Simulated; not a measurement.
**How far PBE and PBEsol part for Pb, biaxial strain −1.96 %, plane normal [001], relaxed out of plane**

Consider Pb in the fcc (Cu type) structure (space group Fm-3m, No. 225; a = 5.0400 Å; relaxed with 0.1 eV smearing). Axes: x, y, z lie along the cube axes.

(Cell as relaxed with PBE.)

Levels (PAW): PBE (420 eV, no SOC); PBEsol (420 eV, no spin-orbit coupling).

Each level relaxes its own structure.

| base | PBE | PBEsol |
|---|---|---|
| volume per atom | 32.01 Å³ | 30.03 Å³ |
| lattice parameter a | 5.040 Å | 4.934 Å |
| band gap | zero | zero |

Modification: compressive biaxial strain of 1.96 % in the plane normal to [001], as in epitaxy on a mismatched substrate; the out-of-plane cell vector and the atoms relax.

| quantity | PBE | PBEsol |
|---|---|---|
| out-of-plane strain | +3.03 % | +3.07 % |
| energy relative to the base (free energy F) | +2.4 meV/atom | +2.6 meV/atom |
| mean in-plane stress (compression positive) | +0.6 GPa | +0.7 GPa |

The two levels give practically the same out-of-plane strain; the small difference between them is not resolved, since k-mesh and smearing alone shift PBE's lattice parameter from 5.034 to 5.040 Å. Neither level is exact; PBEsol is the comparison here, not a measurement.

Whether these cells are dynamically stable was not tested.
